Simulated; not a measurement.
A thermal frame of WSi2 (C11b type), cell Si36W18, begun in the crystal structure [in the run: it stayed crystalline; mean temperature 1266 K (target 1220 K); density 9.35 g/cm³, volume +6 % from the start crystal's; mean pressure -0.9 GPa against a target of 0; under uneven stress (diagonal components 1.3 GPa apart)], from MD with PBE at 1220 K. The numbers are results of PBE (plane waves, PAW), not measurements.

```json
{
 "plane_wave_cutoff": "420 eV",
 "k-points": "2x2x2 mesh shifted by half a step",
 "Fermi-Dirac width": "0.105 eV",
 "spin": "not polarised; no spin-orbit coupling"
}
```

A check of the k-sampling: on the last frame of the same run a denser mesh moved the PBE forces by 0.047 eV/Å rms, the static pressure by 0.06 GPa and the free energy by 2 meV/atom.

```xyz
54
Lattice="9.8209 0.0000 0.0000 0.0000 9.8324 0.0000 0.0000 0.0000 7.9433" Properties=species:S:1:pos:R:3:forces:R:3 pbc="T T T"
Si    1.3456    1.6301    1.7570  -0.776  -0.322  -0.235
Si   -0.4063    0.1115    3.0277  -0.504  -0.337   1.031
Si   -0.4323   -0.1596    5.6274  -0.130   1.276   0.829
Si    1.1708    1.7850    7.1574   0.314  -1.688  -0.646
W    -0.3917    0.0126    0.4274  -0.528  -0.463   0.185
W     1.2149    1.6101    4.4148  -0.736  -0.497   1.062
Si    1.0647    4.7903    1.6191   1.482   1.293   1.762
Si   -0.4436    3.1957    3.1559   0.084   0.188   0.427
Si   -0.6457    3.3985    5.8056   0.563  -0.983  -1.039
Si    1.2525    4.6684    7.0147  -0.532   1.324   0.438
W    -0.4222    3.1722    0.6079  -0.610   0.906  -2.509
W     1.2466    4.8022    4.3775  -1.252   0.169   0.836
Si    0.9764    8.2422    1.7130   1.482  -1.156   0.415
Si   -0.4115    6.5440    3.4019  -0.076  -0.262  -2.693
Si   -0.2699    6.4681    5.7896  -1.562  -0.592  -0.056
Si    1.1536    7.9846    6.9944   0.432   1.486   1.362
W    -0.5257    6.5858    0.4340   1.875  -0.688   0.328
W     1.1686    8.1341    4.4251   0.139   1.038   0.138
Si    4.5367    1.5266    1.7667  -0.346   0.142  -0.620
Si    2.7101    0.0504    3.1672   0.956  -1.337  -0.391
Si    2.8123   -0.2909    5.8565   0.344   1.622  -0.794
Si    4.5144    1.5412    7.0345  -0.625  -0.260   1.016
W     2.8335   -0.2165    0.4817  -0.536   1.458  -0.643
W     4.4350    1.5171    4.3423   0.749  -0.160   1.947
Si    4.4798    4.9941    1.6987  -0.521  -1.436   0.196
Si    2.8826    3.0195    3.1836   0.033   2.296  -0.828
Si    2.7625    3.2807    5.7774   0.875  -1.148  -1.073
Si    4.3820    4.6786    7.0068   1.214   1.853   0.317
W     2.9382    3.3092    0.5050  -1.275  -2.464  -0.460
W     4.4964    4.8652    4.4136  -0.237  -0.692  -0.300
Si    4.2172    7.9763    1.7406   0.925   0.634  -0.170
Si    2.6132    6.6151    3.1967   1.215  -1.634  -1.803
Si    2.8931    6.6144    5.6527  -0.296  -1.818   0.710
Si    4.4743    7.9714    7.0885   0.510   0.740   0.170
W     2.7012    6.3756    0.2821   0.825   1.071   1.549
W     4.4099    8.0651    4.3433   0.428   0.699   1.030
Si    7.7342    1.6142    1.7813  -0.357  -0.401   0.037
Si    5.8895   -0.1781    3.0608   1.044   0.362   1.099
Si    6.2104    0.0059    5.9506  -0.288  -0.703  -1.744
Si    7.9439    1.5351    7.0915  -1.439   0.509   0.017
W     6.0784   -0.1507    0.5672   0.541   0.375  -1.486
W     7.6755    1.6501    4.4792   0.743  -0.871  -0.131
Si    7.9543    5.1670    1.8828  -1.468  -1.426  -0.502
Si    6.1013    3.1815    3.0603  -0.036   0.620   0.530
Si    5.9918    3.1471    5.7841   0.803   0.409  -0.900
Si    7.7618    4.8411    7.2034  -0.763   0.144  -0.270
W     6.1487    3.1569    0.4217  -0.485   0.212   0.148
W     7.7408    4.9901    4.3178  -0.090  -2.129   2.000
Si    7.7536    8.2165    2.0238  -0.282  -0.439  -2.679
Si    5.9063    6.4869    2.9421   1.376   0.048   1.599
Si    6.1387    6.4192    5.7034  -0.154   0.498  -0.087
Si    7.8344    8.0739    7.1089  -1.134   0.667  -0.098
W     6.1275    6.4543    0.4165  -0.609   0.574   0.024
W     7.7968    8.1151    4.4536  -1.305   1.292   0.957
```

The free energy on this k-sampling (the code's own zero, frozen cores included) comes out as -209826.4 eV and the static pressure (no kinetic part) comes out as -3.23 GPa. The rms force component is 1.003 eV/Å and the largest force is 2.92 eV/Å on atom 48.

Static stress tensor (GPa, compression positive):
```
-3.57   0.32   0.09
 0.32  -3.39  -0.10
 0.09  -0.10  -2.72
```
